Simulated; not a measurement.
The parent structure is PbS in the rock salt structure (space group Fm-3m, No. 225; a = 5.903 Å). Axes: x, y, z lie along the cube axes.

Modification: uniaxial stress, 1 GPa compression along x; all other stress components relax to zero.

Levels (PAW, earlier PAW set): PBEsol (420 eV, spin-orbit coupling left out); r2SCAN (500 eV, spin-orbit coupling left out); HSE06 (420 eV, spin-orbit coupling left out).

One geometry, relaxed with PBEsol, under each level:

| level | band gap | lowest conduction level above the VBM at special points | electron mass | pressure |
|---|---|---|---|---|
| PBEsol | 0.18 eV | N 0.18 eV; R 2.07 eV; G 2.07 eV; P 2.11 eV | 0.066 mₑ along k, 0.15 mₑ across (at N) | 0.33 GPa |
| r2SCAN | 0.54 eV | N 0.54 eV; R 2.40 eV; G 2.40 eV; P 2.45 eV | 0.15 mₑ along k, 0.17 mₑ across (at N) | 2.66 GPa |
| HSE06 | ___ | ___ | – | – |

Problem. Give the withheld HSE06 results.

Solution. 
- HSE06, band gap: 0.70 eV
- HSE06, lowest conduction level above the VBM at special points: N 0.70 eV; R 2.69 eV; G 2.69 eV; Γ 6.01 eV

Single points use the geometry relaxed with PBEsol. Their cutoffs differ, which shifts pressures a little. The hybrid gap comes from the SCF mesh plus the semilocal run's edge points and a few special points and is an upper bound. Spin-orbit coupling, missing from the scalar runs, can matter with Pb. Load acts through the strain it causes; cell and atoms are relaxed under it. Effective masses come from finite differences of ±0.01 Å⁻¹. Along k means along the line from Γ to the band edge. Stability under load was not tested beyond the relaxation. A zero or small gap of PbS can be the functional's error rather than a property of the material. k-point labels follow each cell's own Brillouin zone.
